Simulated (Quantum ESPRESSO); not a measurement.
**One base run on CdSe (P6_3mc, 12 atoms in the cell) and variants with one or more settings moved**

```
CELL_PARAMETERS angstrom
      4.32052     0.00000     0.00000
     -2.16026     3.74167     0.00000
      0.00000     0.00000    21.20059
ATOMIC_POSITIONS crystal
  Cd 0.00000 0.00000 0.00000
  Cd 0.00000 0.00000 0.50000
  Cd 0.66667 0.33333 0.83325
  Cd 0.33333 0.66667 0.33325
  Cd 0.66667 0.33333 0.16650
  Cd 0.33333 0.66667 0.66650
  Se 0.00000 0.00000 0.87460
  Se 0.00000 0.00000 0.37460
  Se 0.66667 0.33333 0.70785
  Se 0.33333 0.66667 0.20785
  Se 0.66667 0.33333 0.04150
  Se 0.33333 0.66667 0.54150
```

Base run A: LDA (PZ), GBRV 1.5 ultrasoft (LDA) pseudopotentials in Quantum ESPRESSO, self-consistent single point.

Its settings: ecutwfc = 40 Ry; ecutrho = 200 Ry; occupations = smearing; smearing = gaussian; degauss = 0.019992 Ry; potentials = {Cd: cd_lda_v1.uspp.F.UPF, Se: se_lda_v1.uspp.F.UPF}; K_POINTS = automatic 4 4 1 0 0 0; conv_thr = 1e-10 Ry; mixing_beta = 0.5.

The starting cell was generated: these elements placed on a structure prototype, without a prior relaxation; it need not be a known phase or ordering of this composition. Its lattice was rescaled by a random factor within 2.5 % of one. The run gives no clean gap (levels at the Fermi energy touch, overlap or are partly filled at this smearing), which alone does not show that the compound is a metal. Without a gap this mesh is coarse (it stands for a supercell whose shortest vector is 17 Å).

ΔF is the free energy per atom less that of run A. A dash stands where there is no value to compare (another energy zero or no entropy term, no result, no spin, no clean gap, or a mesh too coarse for one). Absolute energies have different zeros for different potentials, functionals, Hubbard and dispersion terms and are not compared across them.

Run G samples the zone with one k-point, far too few for so small a cell.

Run E's cutoff of 24 Ry is too low for its pressure and ΔF to show the effect of compression: a smaller cell should raise the pressure, but the incomplete basis (Pulay stress) pulls it down.

Runs:
- B: ecutrho: 200 Ry → 400 Ry
- C: conv_thr: 1e-10 Ry → 7.3e-10 Ry
- D: ecutwfc: 40 Ry → 52 Ry; ecutrho: 200 Ry → 260 Ry
- E: lattice scaled by 0.97; ecutwfc: 40 Ry → 24 Ry; ecutrho: 200 Ry → 120 Ry
- F: degauss: 0.019992 Ry → 0.0073499 Ry
- G: K_POINTS: automatic 4 4 1 0 0 0 → automatic 1 1 1 1 1 1
- H: ecutwfc: 40 Ry → 105 Ry; ecutrho: 200 Ry → default; pseudopotentials: {Cd: cd_lda_v1.uspp.F.UPF, Se: se_lda_v1.uspp.F.UPF} → {Cd: Cd.upf, Se: Se.upf} [LDA (PW92)]
- I: mixing_ndim: default → 2
- J: ecutwfc: 40 Ry → 45 Ry; ecutrho: 200 Ry → 360 Ry; pseudopotentials: {Cd: cd_lda_v1.uspp.F.UPF, Se: se_lda_v1.uspp.F.UPF} → {Cd: Cd.pbe-dn-rrkjus_psl.0.3.1.UPF, Se: Se_pbe_v1.uspp.F.UPF}; input_dft: default → wc [Wu-Cohen GGA]

```
run  ΔF (meV/atom)  pressure (GPa)  largest force (eV/Å)  k-points  valence electrons
---  -------------  --------------  --------------------  --------  -----------------
A             0.00           -2.51                 0.066         4                108
B             0.00           -2.51                 0.066         4                108
C             0.00           -2.51                 0.066         4                108
D            -10.7           -2.79                 0.066         4                108
E            119.1           -3.60                 0.090         4                108
F             0.91           -2.55                 0.065         4                108
G           -484.2           -6.18                 0.387         1                108
H                –           -2.50                 0.065         4                216
I             0.00           -2.51                 0.066         4                108
J                –           -1.11                 0.068         4                108
```

Run F against A: The free energy is nearly the same (within 1 meV/atom), the pressure moves little (-2.51 to -2.55 GPa) and the largest force hardly changes (0.066 to 0.065 eV/Å).

Run D against A: The free energy drops by 10.7 meV/atom, the pressure goes from -2.51 to -2.79 GPa and the largest force stays at 0.066 eV/Å.
